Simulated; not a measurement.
BaSnO3 under load (space group P4/mmm), PBEsol with spin-orbit coupling, rigid bands. Condition of this run: uniaxial stress zz = 2 GPa (compression positive) (the target of the relaxation). Band gap 0.91 eV, N_c = 1.81e18 cm⁻³ and N_v = 2.77e20 cm⁻³ at 300 K, conductivity masses along z (a = (4.13, 0.00, 0.00) Å; b = (0.00, 4.13, 0.00) Å; c = (0.00, 0.00, 4.09) Å) of 0.174 mₑ (electrons) and 1.65 mₑ (holes). Take k_BT = 0.02585 eV.

Problem. Find the intrinsic carrier density and the intrinsic Fermi level.

Solution. n_i = √(N_c N_v) exp(−E_g/2k_BT) = 2.24e19 × exp(−17.60) = 5.1e11 cm⁻³. The level lies (k_BT/2) ln(N_v/N_c) = 65 meV from mid-gap (positive towards the conduction band). Each 0.1 eV added to the gap lowers n_i by a factor of 6.9.

Problem. What thermal injection velocity √(2k_BT/πm) limits a ballistic channel along the direction named?

Solution. 1.29e7 cm/s for electrons and 4.19e6 cm/s for holes, a ratio of √(m_h/m_e) = 3.08, for dilute carriers.

Rigid bands with the computed gap; masses take one relaxation time for all states.
